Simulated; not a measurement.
The parent structure is CsPbCl3 in the cubic perovskite structure (space group Pm-3m, No. 221; a = 5.736 Å). Axes: x, y, z lie along the cube axes.

Structures relaxed with Kohn–Sham DFT with the PBE functional, run with PAW and 420 eV plane waves, scalar-relativistic without spin-orbit coupling, earlier PAW set.

Base:

Simulated powder pattern, Cu Kα1, λ = 1.54056 Å (kinematic, ideal powder, no thermal factors, no anomalous dispersion; the 8 strongest lines at most, above 2 %, up to 2θ = 90°):

| 2θ (°) | I/Imax (%) | hkl |
|---|---|---|
| 15.44 | 15 | (100) |
| 21.90 | 100 | (110) |
| 31.16 | 47 | (200) |
| 38.41 | 49 | (211) |
| 44.65 | 34 | (220) |
| 50.26 | 23 | (310) |
| 60.33 | 27 | (321) |
| 86.44 | 16 | (431) |

After one change:

Simulated powder pattern, Cu Kα1, λ = 1.54056 Å (kinematic, ideal powder, no thermal factors, no anomalous dispersion; the 8 strongest lines at most, above 2 %, up to 2θ = 90°):

```
2θ (°)  I/Imax (%)
------  ----------
21.78          100
21.90           49
30.83           24
31.16           47
38.14           25
38.34           49
44.40           34
55.24           18
```

Q: Which of these changes matches the shifts?
A. strain tensor (xx, yy, zz, yz, xz, xy) = (+0.72, +1.06, −2.50, +0.80, +1.23, −0.71) %
B. strain tensor (xx, yy, zz, yz, xz, xy) = (+0.64, +1.56, −0.84, +1.48, −0.57, −0.10) %
C. uniaxial strain ε_zz = +1.05 %
D. biaxial strain −4.69 %, plane normal [001], relaxed out of plane

A: C, uniaxial strain ε_zz = +1.05 %. Its volume per atom is 38.13 Å³ against 37.74 Å³, and its space group is P4/mmm (No. 123).

Whether these cells are dynamically stable was not tested. Many cubic perovskites are stable only at high temperature; tilts and polar distortions were not tested. This is not the structure that CsPbCl3 has at room temperature and ambient pressure.
